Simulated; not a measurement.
## PBE-D3(BJ) against r2SCAN+rVV10: MoTe2, isotropic strain −1.27 %

Take MoTe₂ in the 2H-MoS2 type structure (space group P6_3/mmc, No. 194; a = 3.497 Å, c = 13.696 Å; layered, stacked along the Cartesian z axis) as the base.

(Cell as relaxed with PBE-D3(BJ).)

Levels (PAW): PBE-D3(BJ) (420 eV, without spin-orbit coupling); r2SCAN+rVV10 (500 eV, spin-orbit coupling left out).

Each level relaxes its own structure.

| base | PBE-D3(BJ) | r2SCAN+rVV10 |
|---|---|---|
| volume per atom | 24.17 Å³ | 25.68 Å³ |
| lattice parameter a | 3.497 Å | 3.542 Å |
| band gap | 0.60 eV | 0.87 eV |

It is then changed as follows: every lattice vector is shortened by 1.27 %; the atoms relax in the strained cell.

| quantity | PBE-D3(BJ) | r2SCAN+rVV10 |
|---|---|---|
| band gap | 0.48 eV | 0.84 eV |
| shift of the gap caused by the change | -0.13 eV | -0.03 eV |
| smallest direct gap | 0.86 eV | 1.18 eV |
| energy relative to the base (free energy F) | +5.9 meV/atom | +5.5 meV/atom |
| pressure (mean of the normal stresses, compression positive) | 2.17 GPa | 1.90 GPa |

PBE-D3(BJ)'s band gap lies 0.366 eV below r2SCAN+rVV10's; PBE-D3(BJ)'s shift of the gap caused by the change lies 0.10 eV below r2SCAN+rVV10's; PBE-D3(BJ)'s smallest direct gap lies 0.32 eV below r2SCAN+rVV10's; PBE-D3(BJ)'s energy relative to the base lies 0.4 meV/atom above r2SCAN+rVV10's; PBE-D3(BJ)'s pressure lies 0.27 GPa above r2SCAN+rVV10's. Neither level is exact; r2SCAN+rVV10 is the comparison here, not a measurement.

With Te present, leaving out spin-orbit coupling can change the band edges. Stability against distortions was not tested. The D3 term's C6 switches between coordination references near this geometry, which can add small steps to energies.
